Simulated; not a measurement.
How the band gap of SnO₂ (model structure, started from the polar ZrO2 type but relaxed to the non-polar space group Pbcn, No. 60, 12 atoms in the cell) moves with the method

No measured value is used here.

```json
[
 {"level (code)": "LDA", "value (eV)": "(withheld)", "cell (Å³/atom)": "11.62"},
 {"level (code)": "PBEsol", "value (eV)": "1.25", "cell (Å³/atom)": "11.93"},
 {"level (code)": "PBEsol+SOC", "value (eV)": "1.26", "cell (Å³/atom)": "11.93"},
 {"level (code)": "r²SCAN", "value (eV)": "(withheld)", "cell (Å³/atom)": "11.86"},
 {"level (code)": "r²SCAN+SOC", "value (eV)": "2.01", "cell (Å³/atom)": "11.93"},
 {"level (code)": "r²SCAN+rVV10", "value (eV)": "2.13", "cell (Å³/atom)": "11.78"},
 {"level (code)": "HSE06", "value (eV)": "3.04", "cell (Å³/atom)": "11.93"}
]
```

Problem. Complete the blanks.

Solution. 
- LDA, value (eV): 1.50
- r²SCAN, value (eV): 2.07

Computed values are for a static lattice. Spin–orbit coupling is included only where a level's name says +SOC; with heavier elements it mostly lowers gaps and can invert bands.  Values are at the level's own relaxed cell; PBEsol+SOC at the PBEsol cell; r²SCAN+SOC at the PBEsol cell; HSE06 at the PBEsol cell. Cutoffs and k meshes differ between the levels. The program's density-functional and Hartree–Fock values are scalar-relativistic unless marked +SOC, with PAW data made under PBE.

A model structure was made by putting elements into a prototype or built by hand; it is no filed structure, need not be a known phase, and can be a saddle point held by its symmetry.
